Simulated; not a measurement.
PBE against r2SCAN: Zr, uniaxial strain ε_xx = +3.56 %

Consider Zr in the hcp (Mg type) structure (space group P6_3/mmc, No. 194; a = 3.2308 Å, c = 5.1793 Å; relaxed with 0.1 eV smearing). Axes: x lies along a and z along c of the hexagonal cell.

(Cell as relaxed with PBE.)

Levels (PAW, earlier PAW set): PBE (420 eV, spin-orbit coupling left out); r2SCAN (500 eV, spin-orbit coupling left out).

Each level relaxes its own structure.

```
base                        PBE      r2SCAN
-------------------  ----------  ----------
volume per atom        23.41 Å³    23.51 Å³
lattice parameter a  6.105 bohr  6.131 bohr
band gap                   zero        zero
```

Now apply this change: uniaxial strain ε_xx = +3.56 %, all other strain components held at zero, atoms relaxed at fixed cell.

| quantity | PBE | r2SCAN |
|---|---|---|
| energy relative to the base (free energy F) | +12 meV/atom | [?] |
| stress (xx, yy, zz, yz, xz, xy; compression positive) | (-4.3, -2.5, -2.3, 0.0, 0.0, 0.0) GPa | [?] |
| band gap | zero | [?] |

What does r2SCAN give?


- energy relative to the base (free energy F), r2SCAN: +13 meV/atom
- stress (xx, yy, zz, yz, xz, xy; compression positive), r2SCAN: (-4.7, -2.4, -2.2, 0.0, 0.0, 0.0) GPa
- band gap, r2SCAN: zero

PBE's energy relative to the base lies 1.0 meV/atom below r2SCAN's; the two agree on the band gap. Neither level is exact; r2SCAN is the comparison here, not a measurement.

Stability against distortions was not tested. The final runs are not spin-polarised.
